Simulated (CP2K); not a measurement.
Input and output of a self-consistent single point for TePb2Se (R3m, 4 atoms in the cell) (CP2K).

Method: LDA (Pade form), GPW, TZVP-MOLOPT-SR-GTH basis, GTH-PADE potentials (GTH_POTENTIALS) in CP2K.

```yaml
crystal:
  lattice:
    - [7.74151, 0.00000, 0.00000]
    - [6.45001, 4.28116, 0.00000]
    - [6.45001, 1.94578, 3.81344]
  atoms:
    - { symbol: Te, position: [0.50228, 0.50228, 0.50228] }
    - { symbol: Pb, position: [0.74470, 0.74470, 0.74470] }
    - { symbol: Pb, position: [0.25530, 0.25530, 0.25530] }
    - { symbol: Se, position: [0.00000, 0.00000, 0.00000] }
```

Reference input (self-consistent single point, DFT LDA (Pade form), GPW, TZVP-MOLOPT-SR-GTH basis, GTH-PADE potentials (GTH_POTENTIALS)): CUTOFF = 400 Ry; REL_CUTOFF = 40 Ry; KPOINTS/SCHEME = MONKHORST-PACK 3 3 3; XC_FUNCTIONAL = PADE; Te/BASIS_SET = TZVP-MOLOPT-SR-GTH-q6; Te/POTENTIAL = GTH-PADE-q6; Pb/BASIS_SET = TZVP-MOLOPT-SR-GTH-q4; Pb/POTENTIAL = GTH-PADE-q4; Se/BASIS_SET = TZVP-MOLOPT-SR-GTH-q6; Se/POTENTIAL = GTH-PADE-q6; METHOD = GPW; EPS_DEFAULT = 1e-11. This run's input differs from it in these lines:

```diff
@@ -34,2 +34,6 @@
       &END MIXING
+      &SMEAR ON
+        METHOD FERMI_DIRAC
+        ELECTRONIC_TEMPERATURE [K] 11604.5
+      &END SMEAR
     &END SCF
```

The program printed (abridged):

```
 SCF WAVEFUNCTION OPTIMIZATION

  Step     Update method      Time    Convergence         Total energy    Change
     1 NoMix/Diag. 0.20E+00      -     3.46190820       -25.0733694029 -2.51E+01
     2 Broy./Diag. 0.20E+00      -     0.06200708       -25.2286605780 -1.55E-01
     3 Broy./Diag. 0.20E+00      -     0.21510646       -25.2085723303  2.01E-02
     4 Broy./Diag. 0.20E+00      -     0.05235773       -25.2634759883 -5.49E-02
     5 Broy./Diag. 0.20E+00      -     0.05938880       -25.2016872829  6.18E-02
     6 Broy./Diag. 0.20E+00      -     0.00834680       -25.1900502835  1.16E-02
   [... 90 lines left out ...]
    97 Broy./Diag. 0.20E+00      -     0.00825185       -25.1752775389 -4.42E-07
    98 Broy./Diag. 0.20E+00      -     0.00064268       -25.1752771635  3.75E-07
    99 Broy./Diag. 0.20E+00      -     0.00860345       -25.1752770991  6.44E-08
   100 Broy./Diag. 0.20E+00      -     0.00038442       -25.1752771809 -8.18E-08
  Leaving inner SCF loop after reaching   100 steps.

  Overlap energy of the core charge distribution:               0.00000000001929
  Self energy of the core charge distribution:                -52.19283796865764
  Core Hamiltonian energy:                                     10.81467339583363
  Hartree energy:                                              22.22928854889530
   [... lines left out ...]
  Fermi energy:                                                 0.13667287728934
  Total energy:                                               -25.17527718091479
   [... lines left out ...]
 *  /   \                                                                      *
 * [ABORT]                                                                     *
 *  \___/     SCF run NOT converged. To continue the calculation regardless,   *
 *    |             please set the keyword IGNORE_CONVERGENCE_FAILURE.         *
 *  O/|                                                                        *
 * /| |                                                                        *
 * / \                                                            qs_scf.F:702 *
 *******************************************************************************

 ===== Routine Calling Stack =====

            4 scf_env_do_scf
            3 qs_energies
            2 qs_forces
            1 CP2K
Abort(1) on node 0 (rank 0 in comm 0): application called MPI_Abort(MPI_COMM_WORLD, 1) - process 0
```

The run ended unconverged after 100 iterations. Both inputs keep only 5 empty bands (ADDED_MOS 5), which is few for a smearing as broad as 11604.5 K: states above them that should be partly filled are cut off. The failure therefore doesn't show that smearing as such hinders convergence.

The starting cell comes from a database of computed structures (which also holds hypothetical and non-ambient phases and stackings), without a prior relaxation at this level. Its lattice was rescaled by up to half a per cent. One atom was moved a little off its site on purpose. Values carry the incompleteness of an atom-centred basis.

Cost on one core of a shared machine: roughly 7 min.
